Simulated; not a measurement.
CaO, response to strain

The reference is CaO in the rock salt structure (space group Fm-3m, No. 225; a = 4.8308 Å).

Strains are applied to the cell and any free atomic positions relax.

Method: PBE, PAW, cutoff 420 eV, scalar-relativistic without spin-orbit coupling.

Candidates:
(a) isotropic strain +0.50 %
(b) isotropic strain −2.00 %
(c) isotropic strain −3.00 %

Notes on the quantities. energy relative to the base: free energy F.

Order them by energy relative to the base, lowest first.

(a) isotropic strain +0.50 % (+1.0 meV/atom), (b) isotropic strain −2.00 % (+18 meV/atom), (c) isotropic strain −3.00 % (+42 meV/atom)

No phonon test of stability was made.
